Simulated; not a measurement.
# Ge2Sb2Te5 (model structure, R-3m, No. 166, 9 atoms in the cell): properties by level of theory

```json
[
 {"level (code)": "LDA", "equilibrium lattice constant a (Å)": "4.179", "c axis length (Å)": "51.027", "cohesive energy (eV/atom)": "3.75", "band gap (eV)": "?"},
 {"level (code)": "PBE", "equilibrium lattice constant a (Å)": "4.288", "c axis length (Å)": "53.702", "cohesive energy (eV/atom)": "?", "band gap (eV)": "0.62"},
 {"level (code)": "PBE-D3(BJ)", "equilibrium lattice constant a (Å)": "?", "c axis length (Å)": "51.607", "cohesive energy (eV/atom)": "?", "band gap (eV)": "0.24"},
 {"level (code)": "r²SCAN+rVV10", "equilibrium lattice constant a (Å)": "?", "c axis length (Å)": "52.350", "cohesive energy (eV/atom)": "?", "band gap (eV)": "0.38"}
]
```

Question: What belongs in the gaps?

Answer: 
- LDA, band gap (eV): 0.16
- PBE, cohesive energy (eV/atom): 2.88
- PBE-D3(BJ), equilibrium lattice constant a (Å): 4.215
- PBE-D3(BJ), cohesive energy (eV/atom): 3.29
- r²SCAN+rVV10, equilibrium lattice constant a (Å): 4.235
- r²SCAN+rVV10, cohesive energy (eV/atom): 3.00

Computed values are for a static lattice. Spin–orbit coupling is included only where a level's name says +SOC; with heavier elements it mostly lowers gaps and can invert bands.  Each level is taken at its own relaxed cell. The PBE-D3(BJ) runs warned that an interatomic distance lies near a switch of the dispersion term, which can move that level's cell. Cutoffs differ between the levels. The program's density-functional and Hartree–Fock values are scalar-relativistic unless marked +SOC, with PAW data made under PBE.

The program's density-functional and Hartree–Fock values are scalar-relativistic unless marked +SOC, with PAW data made under PBE.

Free atoms are spin-polarised, in the lowest state found; at levels without +SOC their spin–orbit coupling is left out.

Static lattice: no zero-point or thermal effects.

A model structure was made by putting elements into a prototype or built by hand; it is no filed structure, need not be a known phase, and can be a saddle point held by its symmetry.
